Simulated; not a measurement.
Base system: ZnO in the wurtzite structure (space group P6_3mc, No. 186; a = 3.230 Å, c = 5.214 Å). Axes: x lies along a and z along c of the hexagonal cell.

Level of theory: PBEsol (plane waves to 420 eV, PAW, spin-orbit coupling left out).

Strains are applied to the cell and any free atomic positions relax.

One change was made to it. Results:

The band gap increases by 0.032 eV to 0.74 eV; the valence-band top at Γ (three highest levels, from the VBM) becomes 0.00, 0.00, -0.09 eV (base: 0.00, 0.00, -0.10 eV); the energy rises by 1.1 meV/atom.

### Question
Which of these changes matches the shifts?
A. uniaxial strain ε_zz = −1.20 %
B. uniaxial strain ε_zz = −3.00 %
C. uniaxial strain ε_zz = −1.80 %

### Answer
A, uniaxial strain ε_zz = −1.20 %. For comparison, the valence-band top at Γ in the other runs: uniaxial strain ε_zz = −3.00 % gives 0.00, 0.00, -0.12 eV; uniaxial strain ε_zz = −1.80 % gives 0.00, 0.00, -0.10 eV.

Gaps are read on the SCF mesh and a high-symmetry path. Whether these cells are dynamically stable was not tested.

The program is a first-principles code.
